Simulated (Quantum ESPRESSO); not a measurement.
Quantum ESPRESSO 7.5, DFT, PBE, plane waves, PseudoDojo 0.5 standard norm-conserving PBE (local tails restored to the Coulomb form): Au(111) slab of 5 layers, 1x1, atoms displaced (Au5), unrelaxed, 5 atoms. Basis and mesh were picked for this test and aren't claimed converged.

```yaml
cell: 2.88, 2.88, 18.42 Å; 90, 90, 60°
distance_to_the_nearest_atom: 2.62 to 2.88 Å
task: scf
k mesh: 5×5×1
ecutwfc: 76 Ry
ecutrho: 304 Ry
occupations: smearing
smearing: mv
degauss: 0.02 Ry
conv_thr: 5e-09 Ry
tprnfor: true
tstress: false
k-point pools (-nk): 8
diagonalization: david (default)
k-points computed: 13
bands: 58
electrons: 95
G-vectors of the density: 79981
FFT grid: 32×32×200
```

Settings of this run: mixing_mode = TF, mixing_beta = 0.1, mixing_ndim = 8; 8 ranks.

```tsv
SCF iteration	band solver's avg # of iterations (first pass)	estimated scf accuracy (Ry)
1	5.8	0.31923045
2	1.0	0.25931336
3	2.0	0.02188465
4	2.1	0.02430807
5	1.5	0.00921075
6	2.5	0.00480080
7	5.3	0.00194918
8	2.1	0.00069902
9	2.0	0.00043102
10	1.8	0.00019477
11	2.0	0.00030813
12	2.0	0.00020654
13	1.0	0.00010184
14	2.0	0.00006562
…	…	…
24	1.8	0.00000251
25	1.1	0.00000221
26	1.1	0.00000185
27	2.0	0.00000110
28	1.1	0.00000097
29	2.0	0.00000044
30	1.8	0.00000033
31	1.1	0.00000026
…	…	…
39	1.1	0.00000008
40	1.8	0.00000007
41	2.0	0.00000004
42	1.1	0.00000004
43	1.8	0.00000001
44	2.0	7.5E-09
45	2.0	5.2E-09
46	1.1	3.7E-09
```

It converged after 46 SCF iterations.

Q: Which change of one setting makes this cycle converge in far fewer steps?

A: Several could match; the one computed here: mixing_mode = local-TF (17 SCF iterations) or mixing_mode = plain (18 SCF iterations) or mixing_beta = 1 (18 SCF iterations) or mixing_beta = 0.7 (19 SCF iterations), all else kept. The other changes of this size gave: mixing_beta = 0.4 (25); mixing_beta = 0.2 (31). With more settings changed, the fewest of all runs of this system: mixing_mode = local-TF, mixing_beta = 0.7 (10). The first change moves the result by: energy equal as printed, forces (largest component) 0.26 meV/Å. Counts are of single runs.
